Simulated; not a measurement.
Given:

```xyz
8
Lattice="7.3754 -2.2186 0.0000 7.3754 2.2186 0.0000 -1.3265 0.0000 7.5990" Properties=species:S:1:pos:R:3 pbc="T T T"
Te     9.5366     0.0000     4.2995
Te     2.6439     0.0000     0.4627
Te    13.3400     0.0000     2.2489
Te     5.3405     0.0000     6.2778
Zn    -1.3264     0.0000     7.5986
Cd     6.7333     0.0000     3.8136
Zn     2.7148     0.0000     5.7381
Zn    10.6954     0.0000     1.8566
```

No spin polarisation.

Calculations: PBE (PAW; 420 eV plane waves; no SOC). Settings: 8×8×5 k-points, 0.05 eV Fermi–Dirac smearing.

Question: Predict the valence-band top at Γ, band gap and gap character.

Answer: The valence-band top at Γ (three highest levels, from the VBM) is 0.00, -0.03, -0.07 eV. The band gap is 0.84 eV and the gap character (in this cell's own zone, which can be folded) comes out as direct at Γ.

Each cell is one ordered arrangement of few atoms, which overstates ordering effects compared with a random alloy. With Te present, leaving out spin-orbit coupling can change the band edges. No phonon test of stability was made. The cell was made from ZnTe by this change: x(Cd) = 0.25, 8 atoms, Cm.
